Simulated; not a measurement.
## How the cohesive energy of MgGeN₂ (Pna2₁, No. 33, 16 atoms in the cell; start mp-7798) moves with the method

No measured value is used here.

```
level (code)           value (eV/atom)  cell (Å³/atom)
---------------------  ---------------  --------------
LDA                      5.36           11.46
PBE-D3(BJ)               4.76           11.81
r²SCAN+rVV10             4.65           11.68
```

LDA, PBE-D3(BJ), r²SCAN+rVV10: the relaxation could not lower the start's symmetry, so the cell can be a saddle point above a distorted one. Each level is taken at its own relaxed cell. Cutoffs differ between the levels. The program's density-functional and Hartree–Fock values are scalar-relativistic unless marked +SOC, with PAW data made under PBE.

A start named mp-… is a Materials Project structure, which need not be a measured phase.

The program is a code for electronic structure.
